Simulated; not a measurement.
Lattice thermal conductivity of PbTe (rock salt, Fm-3m) at 300 K from a three-phonon Boltzmann calculation with natural isotopes (plane waves, PAW). Reference run: PBEsol, third-order constants from a 54-atom supercell out to 6.8 Å, harmonic mesh 6×6×6, k mesh 6×6×6, scattering mesh 13×13×13. Spin-orbit coupling is not included. Unless called populations, κ holds the coherence term between modes besides the Boltzmann populations.

```csv
run,highest ν (THz),κ (W/m/K)
"PBEsol, reference",3.57,3.2
LDA,3.66,?
PBE,3.40,1.3
```

Q: What belongs in the gaps?

A: 
- LDA, κ (W/m/K): 3.8

The PAW data sets were generated under PBE and serve the other functionals too.

The program is a first-principles code.
